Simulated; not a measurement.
Cubic perovskite TlCdF3, treated with r²SCAN (plane waves, PAW).

Run with plane-wave cutoff 560 eV, 8×8×8 k mesh, Fermi–Dirac smearing 0.01 eV, scalar-relativistic PAW data made under PBE.

Energies at three volumes about the minimum:

```json
[
 {"V (Å³/atom)": "16.796", "E − E_lowest (meV/atom)": "1.54"},
 {"V (Å³/atom)": "17.138", "E − E_lowest (meV/atom)": "0.00"},
 {"V (Å³/atom)": "17.481", "E − E_lowest (meV/atom)": "1.44"}
]
```

**Question.** Fit a parabola by hand: where is the minimum, what lattice constant follows, and what is the bulk modulus?

**Answer.** Slopes: (0.00 − 1.54)/(17.138 − 16.796) = -4.503 and (1.44 − 0.00)/(17.481 − 17.138) = 4.198 meV/Å³. Curvature E″ = 2 × (4.198 − (-4.503))/(17.481 − 16.796) = 25.404 meV/Å⁶. From the middle of the first interval, the slope vanishes at V0 = 16.9670 − (-4.503)/25.404 = 17.144 Å³/atom. B = V0 E″ = 17.144 × 25.404 meV/Å³ × 0.1602 GPa per meV/Å³ = 69.8 GPa. With 5 atoms in the cube, a = (5 × 17.144)^(1/3) = 4.409 Å. The full Birch–Murnaghan fit to all volumes gives V0 = 17.138 Å³/atom and B0 = 69.7 GPa.
